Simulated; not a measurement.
wurtzite AlN, cell Al48N48, at 300 K and a fixed volume of 10.65 Å³/atom (total pressure 1.0 GPa in the classical run, on this k-sampling). Method: PBE (plane waves, PAW). k-points: Γ only. The nuclei were sampled twice by Langevin dynamics: as classical particles (1.1 ps), and as quantum particles by path-integral MD with a ring of 6 beads (0.4 ps). The classical run's thermal shifts were scaled from its mean of 300 K to the target. k_BT = 25.9 meV.

Are classical nuclei good enough here for the energy, the pressure and the atoms' spread?

The quantum kinetic energy is 1.49 times 3k_BT/2; the total energy differs by +38 ± 1 meV/atom and the pressure by +0.74 ± 0.03 GPa. U_iso of N goes from 0.0023 Å² to 0.0029 Å². U_iso of Al goes from 0.00234 Å² to 0.00245 Å², a change too small for such short runs to resolve. Classical nuclei err noticeably for the energy, the pressure and the spread of N.
